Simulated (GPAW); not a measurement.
Band structure of a (100) slab of Au (cut from a parent of space group no. 225; 4 atoms in the cell).

```
Au
1.0
    2.96901     0.00000     0.00000
   -2.96901     2.96901     0.00000
    0.00000     0.00000    22.25690
Au
4
Direct
  0.00000   0.00000   0.45315
  0.00000   0.50000   0.35944
  0.00000   0.00000   0.64056
  0.00000   0.50000   0.54685
```

Level of theory: PBE, GPAW PAW datasets PBE (gpaw-data 1.0.1) (plane waves; GPAW 25.7.0).

Settings: mode = pw; ecut = 550 eV; xc = PBE; kpts = 10 10 1; mesh shift (steps) = 0 0 0; occupations.name = methfessel-paxton; occupations.width = 0.136 eV; occupations.order = 0; nbands = -8; symmetry.symmorphic = false; symmetry.tolerance = 0.0005; maxiter = 100; bandpath_npoints = 40.

The starting cell comes from a database of computed structures (which also holds hypothetical and non-ambient phases and stackings), without a prior relaxation at this level. The slab is cut from that crystal, and its faces are unrelaxed. Its lattice was rescaled in the plane by a random factor within 2.5 % of one. Spin-orbit coupling is off.

Levels in eV from the Fermi level, bands 19 to 26:
| point | 19 | 20 | 21 | 22 | 23 | 24 | 25 | 26 |
|---|---|---|---|---|---|---|---|---|
| M | -1.29 | -1.29 | 2.24 | 2.24 | 4.45 | 4.45 | 4.71 | 4.71 |
| Γ | -2.36 | -2.01 | -1.90 | -1.79 | -1.79 | -0.32 | 1.53 | 4.80 |
| X | -1.99 | -1.99 | -0.26 | -0.26 | 0.17 | 0.17 | 2.24 | 2.24 |

Bands cross the Fermi level along this path, so the cell is metallic at this level.
